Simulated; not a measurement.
```yaml
crystal:
  lattice:
    - [2.49265, 0.00000, 0.00000]
    - [-1.24632, 2.15870, 0.00000]
    - [0.00000, 0.00000, 30.39078]
  atoms:
    - { symbol: Co, position: [0.00000, 0.00000, 0.99994], spin: 1.7 }
    - { symbol: Co, position: [0.66667, 0.33333, 0.06651], spin: 1.7 }
    - { symbol: Co, position: [0.33333, 0.66667, 0.13349], spin: 1.7 }
    - { symbol: Co, position: [0.00000, 0.00000, 0.20006], spin: 1.7 }
    - { symbol: Co, position: [0.33333, 0.66667, 0.26667], spin: 1.7 }
    - { symbol: Co, position: [0.66667, 0.33333, 0.33327], spin: 1.7 }
    - { symbol: Co, position: [0.33333, 0.66667, 0.39984], spin: 1.7 }
    - { symbol: Co, position: [0.00000, 0.00000, 0.46682], spin: 1.7 }
    - { symbol: Co, position: [0.66667, 0.33333, 0.53340], spin: 1.7 }
    - { symbol: Co, position: [0.00000, 0.00000, 0.60000], spin: 1.7 }
    - { symbol: Co, position: [0.33333, 0.66667, 0.66660], spin: 1.7 }
    - { symbol: Co, position: [0.00000, 0.00000, 0.73318], spin: 1.7 }
    - { symbol: Co, position: [0.66667, 0.33333, 0.80016], spin: 1.7 }
    - { symbol: Co, position: [0.33333, 0.66667, 0.86673], spin: 1.7 }
    - { symbol: Co, position: [0.66667, 0.33333, 0.93333], spin: 1.7 }
```

These are PBE (plane waves to 420 eV, PAW) values and carry that method's errors. Scalar-relativistic, without spin–orbit coupling. Its k-point mesh 27×27×3, Fermi–Dirac width 0.1 eV.

Which polytype is this, and how does it compare with the cubic form?

Co 15R (hcchc), stacking ACBABCBACABACBC, hexagonality 40 %, space group R-3m (a stacking that need not occur in nature; started ferromagnetic); -7 meV/atom against 3C, layer spacing over a = 0.8128 (ideal 0.8165).
